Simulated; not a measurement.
## What Si interstitial (started 2.36 Å from the nearest host atom), symmetric start does to Si

Take a 16-atom supercell of Si in the diamond structure (space group Fd-3m, No. 227; a = 5.444 Å) at its relaxed geometry as the base.

One thing is altered: a neutral Si interstitial (started 2.36 Å from the nearest host atom), symmetric start, atoms relaxed at fixed cell.

Computed with r2SCAN, spin-orbit coupling left out, earlier PAW set. k-mesh 4×4×4 (Γ-centred); smearing 0.01 eV (Fermi–Dirac).

```csv
quantity,base,changed,shift
pressure,0.0 GPa,3.2 GPa,+3.2 GPa
final site of the added atom,–,10 Si at 2.40–2.75 Å,–
```

Final structure:

```xyz
17
Lattice="0.0000 5.4441 5.4441 5.4441 0.0000 5.4441 5.4441 5.4441 0.0000" Properties=species:S:1:pos:R:3 pbc="T T T"
Si     2.7220     2.7220     2.7220
Si     5.4441     5.4441     2.7539
Si     5.4441     2.7539     5.4441
Si     8.1343     5.4441     5.4441
Si     2.7539     5.4441     5.4441
Si     5.4441     8.1343     5.4441
Si     5.4441     5.4441     8.1343
Si     8.1661     8.1661     8.1661
Si     4.0749     4.0749     4.0749
Si     6.8132     6.8132     4.0749
Si     6.8132     4.0749     6.8132
Si     9.5024     6.8297     6.8297
Si     4.0749     6.8132     6.8132
Si     6.8297     9.5024     6.8297
Si     6.8297     6.8297     9.5024
Si     9.5024     9.5024     9.5024
Si     0.0000     0.0000     0.0000
```

The cell is small, so the values are those of an ordered compound at a high defect concentration; dilute-limit values will differ. The mesh was chosen for an insulator and is coarse for the gapless case. The defect started on the symmetric site and kept its symmetry, so it may sit on a saddle. Seeded moments were not kept for Si interstitial (started 2.36 Å from the nearest host atom). The defect cell is spin-polarised and ends with 0.0 μB.
